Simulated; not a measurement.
Start of a relaxation of fcc Al (1 1 0) on cubic ZrO2 (1 1 0) (film strained to the substrate, faces as cut), prepared with a machine-learned potential:

```yaml
crystal:
  lattice:
    - [7.23513, 0.00000, 0.00738]
    - [0.00000, 5.11601, -0.01600]
    - [3.04192, -1.79109, 27.80207]
  atoms:
    - { symbol: O, position: [0.64728, 0.79108, 0.09907] }
    - { symbol: O, position: [0.06158, 0.77636, 0.11258] }
    - { symbol: O, position: [0.98482, 0.84605, 0.02318] }
    - { symbol: O, position: [0.37012, 0.78101, 0.04788] }
    - { symbol: O, position: [0.86458, 0.35442, 0.04587] }
    - { symbol: O, position: [0.37539, 0.30846, 0.01379] }
    - { symbol: O, position: [0.55679, 0.28889, 0.10440] }
    - { symbol: O, position: [0.14057, 0.27391, 0.10031] }
    - { symbol: O, position: [0.07322, 0.80344, 0.23340] }
    - { symbol: O, position: [0.49243, 0.79773, 0.24721] }
    - { symbol: O, position: [0.34054, 0.71619, 0.16084] }
    - { symbol: O, position: [0.79306, 0.71940, 0.18803] }
    - { symbol: O, position: [0.28723, 0.24277, 0.18129] }
    - { symbol: O, position: [0.83704, 0.23717, 0.16229] }
    - { symbol: O, position: [0.99951, 0.31088, 0.24563] }
    - { symbol: O, position: [0.55637, 0.28237, 0.23447] }
    - { symbol: O, position: [0.47725, 0.96435, 0.36323] }
    - { symbol: O, position: [0.92976, 0.96757, 0.39043] }
    - { symbol: O, position: [0.77788, 0.88602, 0.30405] }
    - { symbol: O, position: [0.19708, 0.88032, 0.31786] }
    - { symbol: O, position: [0.71394, 0.40138, 0.31680] }
    - { symbol: O, position: [0.27080, 0.37288, 0.30563] }
    - { symbol: O, position: [0.43327, 0.44659, 0.38897] }
    - { symbol: O, position: [0.98308, 0.44098, 0.36997] }
    - { symbol: O, position: [0.90019, 0.90275, 0.50338] }
    - { symbol: O, position: [0.28548, 0.83771, 0.52808] }
    - { symbol: O, position: [0.20872, 0.90740, 0.43869] }
    - { symbol: O, position: [0.62303, 0.89267, 0.45220] }
    - { symbol: O, position: [0.12973, 0.40985, 0.45096] }
    - { symbol: O, position: [0.71352, 0.39487, 0.44687] }
    - { symbol: O, position: [0.89492, 0.37530, 0.53748] }
    - { symbol: O, position: [0.40572, 0.32933, 0.50539] }
    - { symbol: Zr, position: [0.35007, 0.99532, 0.11189] }
    - { symbol: Zr, position: [0.86343, 0.05284, 0.09168] }
    - { symbol: Zr, position: [0.60416, 0.51776, 0.03968] }
    - { symbol: Zr, position: [0.13658, 0.53247, 0.04352] }
    - { symbol: Zr, position: [0.78309, 0.03655, 0.23659] }
    - { symbol: Zr, position: [0.27993, 0.08222, 0.24872] }
    - { symbol: Zr, position: [0.06388, 0.52124, 0.17218] }
    - { symbol: Zr, position: [0.56634, 0.49542, 0.17433] }
    - { symbol: Zr, position: [0.20643, 0.16251, 0.37908] }
    - { symbol: Zr, position: [0.70396, 0.18834, 0.37693] }
    - { symbol: Zr, position: [0.48722, 0.64720, 0.31467] }
    - { symbol: Zr, position: [0.99038, 0.60153, 0.30255] }
    - { symbol: Zr, position: [0.66614, 0.16599, 0.51159] }
    - { symbol: Zr, position: [0.13373, 0.15129, 0.50774] }
    - { symbol: Zr, position: [0.92024, 0.68844, 0.43938] }
    - { symbol: Zr, position: [0.40687, 0.63091, 0.45959] }
    - { symbol: Al, position: [0.91380, 0.94431, 0.63951] }
    - { symbol: Al, position: [0.21363, 0.48990, 0.64971] }
    - { symbol: Al, position: [0.53765, 0.19486, 0.65125] }
    - { symbol: Al, position: [0.90295, 0.42699, 0.60239] }
    - { symbol: Al, position: [0.28119, 0.90289, 0.59419] }
    - { symbol: Al, position: [0.58546, 0.68620, 0.61900] }
    - { symbol: Al, position: [0.48250, 0.23628, 0.75268] }
    - { symbol: Al, position: [0.82428, 0.94480, 0.73975] }
    - { symbol: Al, position: [0.13706, 0.56969, 0.75044] }
    - { symbol: Al, position: [0.48808, 0.72195, 0.71364] }
    - { symbol: Al, position: [0.82435, 0.43357, 0.69906] }
    - { symbol: Al, position: [0.18887, 0.03497, 0.69940] }
    - { symbol: Al, position: [0.08143, 0.64878, 0.85187] }
    - { symbol: Al, position: [0.44595, 0.25019, 0.85221] }
    - { symbol: Al, position: [0.78223, 0.96181, 0.83763] }
    - { symbol: Al, position: [0.13325, 0.11407, 0.80082] }
    - { symbol: Al, position: [0.44603, 0.73896, 0.81152] }
    - { symbol: Al, position: [0.78781, 0.44748, 0.79858] }
    - { symbol: Al, position: [0.68485, 0.99755, 0.93226] }
    - { symbol: Al, position: [0.98912, 0.78086, 0.95707] }
    - { symbol: Al, position: [0.36735, 0.25677, 0.94888] }
    - { symbol: Al, position: [0.73265, 0.48889, 0.90002] }
    - { symbol: Al, position: [0.05667, 0.19385, 0.90156] }
    - { symbol: Al, position: [0.35651, 0.73944, 0.91176] }
```

The numbers are results of PBE (plane waves to 420 eV, PAW), not measurements. Spin–orbit coupling is left out; the runs are not spin-polarised. Its k-point mesh 4×5×1, Fermi–Dirac width 0.05 eV.

Held fixed: cell quantities a, b, gamma; free forces relaxed under 0.04 eV/Å.

Question: What does it relax into, and how much energy is released?

Answer: The energy falls by 1.229 eV, and the end has space group P-1.

```yaml
crystal:
  lattice:
    - [7.23447, 0.00051, 0.09801]
    - [0.00018, 5.11587, -0.04126]
    - [3.39034, -1.92988, 27.26815]
  atoms:
    - { symbol: O, position: [0.66519, 0.77259, 0.09574] }
    - { symbol: O, position: [0.07658, 0.76684, 0.11202] }
    - { symbol: O, position: [0.00277, 0.82302, 0.02173] }
    - { symbol: O, position: [0.38900, 0.76368, 0.04617] }
    - { symbol: O, position: [0.88711, 0.34052, 0.04436] }
    - { symbol: O, position: [0.39289, 0.30026, 0.01284] }
    - { symbol: O, position: [0.57417, 0.27363, 0.10167] }
    - { symbol: O, position: [0.15542, 0.26135, 0.09912] }
    - { symbol: O, position: [0.07623, 0.80464, 0.23279] }
    - { symbol: O, position: [0.49472, 0.80664, 0.24894] }
    - { symbol: O, position: [0.35616, 0.72565, 0.16108] }
    - { symbol: O, position: [0.79832, 0.72339, 0.18651] }
    - { symbol: O, position: [0.29482, 0.24878, 0.18034] }
    - { symbol: O, position: [0.84970, 0.23729, 0.16078] }
    - { symbol: O, position: [0.99707, 0.31632, 0.24654] }
    - { symbol: O, position: [0.56325, 0.28442, 0.23163] }
    - { symbol: O, position: [0.47198, 0.96037, 0.36476] }
    - { symbol: O, position: [0.91414, 0.95810, 0.39019] }
    - { symbol: O, position: [0.77559, 0.87711, 0.30233] }
    - { symbol: O, position: [0.19408, 0.87912, 0.31848] }
    - { symbol: O, position: [0.70706, 0.39934, 0.31964] }
    - { symbol: O, position: [0.27324, 0.36744, 0.30473] }
    - { symbol: O, position: [0.42060, 0.44646, 0.39049] }
    - { symbol: O, position: [0.97548, 0.43497, 0.37093] }
    - { symbol: O, position: [0.88131, 0.92007, 0.50509] }
    - { symbol: O, position: [0.26754, 0.86074, 0.52954] }
    - { symbol: O, position: [0.19372, 0.91691, 0.43925] }
    - { symbol: O, position: [0.60512, 0.91116, 0.45553] }
    - { symbol: O, position: [0.11489, 0.42241, 0.45215] }
    - { symbol: O, position: [0.69613, 0.41013, 0.44960] }
    - { symbol: O, position: [0.87742, 0.38349, 0.53842] }
    - { symbol: O, position: [0.38319, 0.34324, 0.50691] }
    - { symbol: Zr, position: [0.36516, 0.98865, 0.10950] }
    - { symbol: Zr, position: [0.87604, 0.04131, 0.08983] }
    - { symbol: Zr, position: [0.62865, 0.50878, 0.03359] }
    - { symbol: Zr, position: [0.15429, 0.51830, 0.04454] }
    - { symbol: Zr, position: [0.78417, 0.03925, 0.23600] }
    - { symbol: Zr, position: [0.28491, 0.07783, 0.24692] }
    - { symbol: Zr, position: [0.07313, 0.51883, 0.17197] }
    - { symbol: Zr, position: [0.57934, 0.49614, 0.17068] }
    - { symbol: Zr, position: [0.19717, 0.16492, 0.37929] }
    - { symbol: Zr, position: [0.69097, 0.18761, 0.38059] }
    - { symbol: Zr, position: [0.48614, 0.64451, 0.31527] }
    - { symbol: Zr, position: [0.98539, 0.60593, 0.30435] }
    - { symbol: Zr, position: [0.64165, 0.17497, 0.51768] }
    - { symbol: Zr, position: [0.11601, 0.16546, 0.50672] }
    - { symbol: Zr, position: [0.90514, 0.69510, 0.44177] }
    - { symbol: Zr, position: [0.39427, 0.64244, 0.46143] }
    - { symbol: Al, position: [0.86971, 0.89131, 0.64568] }
    - { symbol: Al, position: [0.20556, 0.50077, 0.64393] }
    - { symbol: Al, position: [0.53240, 0.19930, 0.63889] }
    - { symbol: Al, position: [0.88417, 0.38542, 0.60425] }
    - { symbol: Al, position: [0.23466, 0.94563, 0.59622] }
    - { symbol: Al, position: [0.56387, 0.68942, 0.60005] }
    - { symbol: Al, position: [0.48149, 0.24641, 0.74642] }
    - { symbol: Al, position: [0.81602, 0.91225, 0.74906] }
    - { symbol: Al, position: [0.15253, 0.58020, 0.74907] }
    - { symbol: Al, position: [0.50829, 0.72569, 0.69955] }
    - { symbol: Al, position: [0.84282, 0.39506, 0.70337] }
    - { symbol: Al, position: [0.17543, 0.05048, 0.69959] }
    - { symbol: Al, position: [0.09487, 0.63328, 0.85168] }
    - { symbol: Al, position: [0.42749, 0.28870, 0.84790] }
    - { symbol: Al, position: [0.76202, 0.95807, 0.85172] }
    - { symbol: Al, position: [0.11778, 0.10355, 0.80220] }
    - { symbol: Al, position: [0.45428, 0.77151, 0.80221] }
    - { symbol: Al, position: [0.78882, 0.43735, 0.80484] }
    - { symbol: Al, position: [0.70644, 0.99434, 0.95121] }
    - { symbol: Al, position: [0.03565, 0.73812, 0.95505] }
    - { symbol: Al, position: [0.38614, 0.29833, 0.94701] }
    - { symbol: Al, position: [0.73791, 0.48445, 0.91237] }
    - { symbol: Al, position: [0.06474, 0.18299, 0.90734] }
    - { symbol: Al, position: [0.40060, 0.79245, 0.90559] }
```
